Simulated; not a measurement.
Subject: the strain energy of TiO2, cell A over cell B. The value is E(A) − E(B), in meV per atom.

A: TiO2 (rutile, P4₂/mnm), 6 atoms in the cell, strained: lattice held at the given values; spin state with PBE: run without spin, k-point mesh 6×6×10 on the run's own vectors.
```yaml
crystal:
  lattice:
    - [4.74626, 0.00000, 0.00000]
    - [0.00000, 4.74626, 0.00000]
    - [0.00000, 0.00000, 3.05341]
  atoms:
    - { symbol: Ti, position: [0.50000, 0.50000, 0.00000] }
    - { symbol: Ti, position: [0.00000, 0.00000, 0.50000] }
    - { symbol: O, position: [0.69160, 0.69160, 0.50000] }
    - { symbol: O, position: [0.30840, 0.30840, 0.50000] }
    - { symbol: O, position: [0.80840, 0.19160, 0.00000] }
    - { symbol: O, position: [0.19160, 0.80840, 0.00000] }
```

B: TiO2 (rutile, P4₂/mnm), 6 atoms in the cell; spin state with PBE: run without spin, k-point mesh 12×8×8 on the run's own vectors.
```xyz
6
Lattice="0.0000 0.0000 2.9637 4.6436 0.0000 0.0000 0.0000 4.6436 0.0000" Properties=species:S:1:pos:R:3 pbc="T T T"
Ti     2.3218     2.3218     0.0000
Ti     0.0000     0.0000     1.4818
O      3.2267     3.2267     1.4818
O      1.4168     1.4168     1.4818
O      3.7386     0.9049     0.0000
O      0.9049     3.7386     0.0000
```

Computed with an electronic-structure code (plane waves, PAW), its PAW set soft_1, cutoff 420 eV, 500 eV for r2SCAN. The structures are at rest with PBE, within the held lattices; other levels are single points on them. HSE06 runs on coarser k-point meshes, mended by the PBE difference between the two meshes. Neutral cells; Fermi-Dirac smearing of at most 0.05 eV in the solids, energies taken to zero width. The lattices are those relaxed with PBE or held as stated, so at other levels the solids can be strained, which adds to the spread. A dispersion term (D3(BJ), or D4 for r2SCAN) was computed beside these levels and is taken off wherever the name lacks it. Space groups of crystals are read within 0.01 Å. Static lattices, no vibrational contributions. Cells are local rest points, mostly with their start's symmetry.

Problem. Estimate the value that HSE06 returns for this input.

Solution. 76 meV/atom for A less B, so TiO2 (rutile, P4₂/mnm) (B) lies lower.

Problem. What do the other levels give, and how wide is the spread?

Solution. 
```tsv
Level	value (meV/atom)	less HSE06
PBE	38	-38
r2SCAN	63	-13
```

The levels shown span 38 meV/atom, from PBE (38) to HSE06 (76).

The program is a quantum-chemistry and plane-wave code.
